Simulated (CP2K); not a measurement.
**Several settings converged on Mg (P-3m1, 2 atoms in the cell)**

```xyz
2
Lattice="3.2004 0.0000 0.0000 -1.6002 2.7716 0.0000 0.0000 0.0000 5.1944" Properties=species:S:1:pos:R:3 pbc="T T T"
Mg     0.0000     1.8477     1.3486
Mg     1.6002     0.9239     3.8958
```

Base method: LDA (Pade form), GPW, DZVP-MOLOPT-SR-GTH basis, GTH-PADE potentials (GTH_POTENTIALS) run with CP2K.

Base settings: CUTOFF = 1000 Ry; REL_CUTOFF = 50 Ry; SMEAR/METHOD = FERMI_DIRAC; ELECTRONIC_TEMPERATURE = 1160.45 K; KPOINTS/SCHEME = MONKHORST-PACK 4 4 3; GAMMA_CENTERED = T; XC_FUNCTIONAL = PADE; Mg/BASIS_SET = DZVP-MOLOPT-SR-GTH; Mg/POTENTIAL = GTH-PADE-q10; METHOD = GPW.

**The cutoff of the density grid**

The second cell is the first with its lattice scaled by 0.98.

The mesh stays at the base's, so the ladder's end is converged at best in this setting alone.

Only quantities that move along the ladder and can be compared are tabulated.

```tsv
CUTOFF	energy of the compressed cell less the first (meV/atom)	largest difference of a force vector from the last step's (eV/Å)
1000 Ry	-5.11	0.031
1100 Ry	-1.16	0.031
1500 Ry	-1.98	0.096
1750 Ry	-0.47	0.066
2000 Ry	-1.13	0.033
2400 Ry	-1.14	0.000
```

Coarsest CUTOFF that holds the forces within 0.02 eV/Å: not settled: the last two steps still differ by 0.033 eV/Å, over half the tolerance, so the ladder does not show it.

Coarsest CUTOFF that holds the energy of the compressed cell less the first within 0.2 meV/atom of the last step, with all finer ones: 2000 Ry; the step before is off by 0.67 meV/atom.

**The setting eps default**

The mesh stays at the base's, so the ladder's end is converged at best in this setting alone.

Only quantities that move along the ladder and can be compared are tabulated.

```tsv
EPS_DEFAULT	free energy less the last step's (meV/atom)
1e-07	1.60
1e-08	-0.14
1e-10	-0.04
1e-12	0.00
1e-14	0.00
```

Coarsest EPS_DEFAULT that holds the free energy within 0.5 meV/atom of the last step, with all finer ones: 1e-08; the step before is off by 1.6 meV/atom.

On the base run: the starting cell has typed, rounded lattice constants, without a prior relaxation at this level. Its lattice was rescaled by up to half a per cent. One atom was moved a little off its site on purpose. Values carry the incompleteness of an atom-centred basis. Without a gap this mesh is coarse (it stands for a supercell whose shortest vector is 13 Å).

Left out of this page: 11 runs of the series unsound by tests on forces, stress, charge or solver warnings.
